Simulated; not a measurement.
# TaC: response to strain

Start from TaC in the rock salt structure (space group Fm-3m, No. 225; a = 4.462 Å). Axes: x, y, z lie along the cube axes.

Strains are applied to the cell and any free atomic positions relax; under biaxial strain the out-of-plane vector relaxes too.

All numbers come from r2SCAN (PAW, no spin-orbit coupling).

Notes on the quantities. pressure: mean of the normal stresses, compression positive; energy relative to the base: free energy F.

| variant | volume per atom | space group | pressure | energy relative to the base |
|---|---|---|---|---|
| base | 11.11 Å³ | Fm-3m (No. 225) | 0.0 GPa | 0 meV/atom |
| biaxial strain +0.29 %, plane normal [001], relaxed out of plane | 11.16 Å³ | I4/mmm (No. 139) | -1.5 GPa | +0.5 meV/atom |
| biaxial strain +2.86 %, plane normal [111], relaxed out of plane | 11.51 Å³ | R-3m (No. 166) | -11.2 GPa | +34 meV/atom |
| isotropic strain −0.52 % | 10.93 Å³ | Fm-3m (No. 225) | 5.5 GPa | +2.9 meV/atom |
| uniaxial strain ε_yy = −0.30 % | 11.07 Å³ | I4/mmm (No. 139) | 1.0 GPa | +0.2 meV/atom |
| uniaxial strain ε_zz = −5.92 % | 10.45 Å³ | I4/mmm (No. 139) | 26.5 GPa | +112 meV/atom |

Without a gap, meshes like the base's 18×18×18 leave anisotropic stresses uncertain by several tenths of a GPa, and small strain energies with them. Stability against distortions was not tested. All final runs are without spin polarisation. An odd electron count without spin: TaC.
